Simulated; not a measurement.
Softest phonon (cm⁻¹; i marks imaginary) of KCl (rock salt, Fm-3m) at the wave vectors of a 3×3×3 supercell: harmonic, and from the free-energy Hessian of the stochastic self-consistent harmonic approximation. Plane waves, PAW; each cell fixed at the static size of its functional, times the isotropic strain in length where given.  Melting and other phases are not modelled, and a real frequency shows local stability alone: a distorted phase can still lie lower.

| run | V (Å³/atom) | harmonic | 300 K | 600 K |
|---|---|---|---|---|
| PBEsol | 30.43 | 51 | 48 ± 0.0 | 47 ± 0.1 |
| PBE | 32.48 | 52 | 50 ± 0.0 | 48 ± 0.1 |

Read from the table: how does PBE differ from PBEsol at zero strain, in volume and in the softest mode?

PBE's static volume is +6.8 % against PBEsol's. Its softest harmonic mode is 52 against 51 cm⁻¹, and at 300 K 50 against 48 cm⁻¹. The softest mode need not be the same one in both.

The PAW data sets were generated under PBE and serve the other functionals too.
